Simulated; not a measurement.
Hf on a cation site across 5 hosts. Calculation: PBE, PAW (plane waves to 420 eV). Charged cells are image-corrected; levels hold to tenths of an eV, spin–orbit coupling is left out, only levels at least 0.1 eV inside the gap count, hosts with a level within 0.25 eV of an edge are left out, and each defect is the lowest state found from one start.

```json
[
 {"host": "metastable zinc-blende AlN", "site at the start": "the Al site", "sites, k-points": "64, 2×2×2 shifted", "gap (eV)": "3.31", "localised charge states": "+1", "levels above the VBM (eV)": "none; +1 throughout"},
 {"host": "alpha quartz", "site at the start": "the Si site", "sites, k-points": "243, Γ-point", "gap (eV)": "5.68", "localised charge states": "0", "levels above the VBM (eV)": "none; 0 throughout"},
 {"host": "rutile SnO2", "site at the start": "the Sn site", "sites, k-points": "72, 2×2×2 shifted", "gap (eV)": "0.68", "localised charge states": "0", "levels above the VBM (eV)": "none; 0 throughout"},
 {"host": "beta Ga2O3", "site at the start": "the octahedral Ga site", "sites, k-points": "120, 2×2×2 shifted", "gap (eV)": "2.01", "localised charge states": "+1", "levels above the VBM (eV)": "none; +1 throughout"},
 {"host": "beta Si3N4", "site at the start": "the Si(1) site", "sites, k-points": "84, 2×2×2 shifted", "gap (eV)": "4.25", "localised charge states": "0, −1", "levels above the VBM (eV)": "(0/−1) 3.85"}
]
```

The lowest level as a share of the gap: beta Si3N4: 3.85 / 4.25 = 0.91. No level in metastable zinc-blende AlN, alpha quartz, rutile SnO2, beta Ga2O3.
